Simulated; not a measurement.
**Ba, response to strain**

The reference is Ba in the bcc (W type) structure (space group Im-3m, No. 229; a = 4.882 Å; relaxed with 0.1 eV smearing). Axes: x, y, z lie along the cube axes.

Strains are applied to the cell and any free atomic positions relax; under biaxial strain the out-of-plane vector relaxes too.

Method: PBEsol, PAW, cutoff 420 eV, scalar-relativistic without spin-orbit coupling.

Notes on the quantities. energy relative to the base: free energy F.

| biaxial strain, plane normal [111], relaxed out of plane (%) | energy relative to the base (meV/atom) |
|---|---|
| -1.67 | 2.7 |
| -1.25 | 1.5 |
| -0.83 | 0.7 |
| -0.42 | ? |
| 0 | 0.0 |

Task: Fit ΔE = Aε² + Bε³ (ε in %) to the rows shown and predict the withheld row.

Result: Least squares on the printed values gives A = 0.996 and B = 0.018 meV/atom (largest residual 0.0 meV/atom); this predicts 0.2 meV/atom, and the run gives 0.2 meV/atom, in agreement.

No phonon test of stability was made.
